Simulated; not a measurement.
Mg on the 1x1 (0001) surface of hexagonal WC (cut with top plane W), one in a 2x2 cell, energies for each (29.6 Å²). Energies are against an atom of hcp Mg, without zero-point or thermal terms; each row is named by its start.

Host crystal: hexagonal WC, a metal or without a clear band gap (PBE).

Level of theory: PBE (plane waves to 420 eV, PAW).

### Question
Which site binds most strongly?
A) over C at depth 1.4 Å
B) hollow W-W-W
C) top W

### Answer
B, hollow W-W-W. Adsorption energies: hollow W-W-W 0.04 eV; over C at depth 1.4 Å 0.12 eV; top W 0.32 eV.
